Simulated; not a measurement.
Band offsets of GaP less Si at a (110) junction, GaP in the zinc blende and Si in the diamond structure, both on the lattice of Si strained by +2 %, plain interfaces, from a 7/7 superlattice relaxed at PBE. Every level ran on that geometry; hybrids on coarser meshes.

Values marked by level come from PBE (plane waves to 420 eV, PAW); r2SCAN (plane waves to 500 eV, PAW); HSE06 (plane waves to 420 eV, PAW); HSE06 with spin-orbit coupling (plane waves to 420 eV, PAW). Geometries and values that name no level are of the first. Values not marked SOC have no spin–orbit coupling; PBE gaps are too small against experiment. Its k-point mesh 6×4×1, Fermi–Dirac width 0.01 eV. HSE06 ran on meshes of its own (5×4×5, 4×3×1, 4×3×5, 4×3×4); its edges and gaps are taken over the mesh and over extra points off it, mostly where PBE has its edges.

```tsv
level	valence offset (eV)	conduction offset (eV)	alignment
PBE	-0.37	+0.48	type I
r2SCAN	-0.42	+0.62	type I
HSE06 edges, PBE line-up	[?]	[?]	[?]
HSE06	[?]	[?]	–
HSE06+SOC	[?]	[?]	[?]
```

Question: What belongs in the gaps?

Answer: 
- HSE06 edges, PBE line-up, valence offset (eV): -0.46
- HSE06 edges, PBE line-up, conduction offset (eV): +0.75
- HSE06 edges, PBE line-up, alignment: type I
- HSE06, valence offset (eV): -0.46
- HSE06, conduction offset (eV): +0.76
- HSE06+SOC, valence offset (eV): -0.45
- HSE06+SOC, conduction offset (eV): +0.77
- HSE06+SOC, alignment: type I

Against the last row, PBE's valence offset differs by +0.08 eV and its conduction offset by -0.29 eV (PBE less that row).
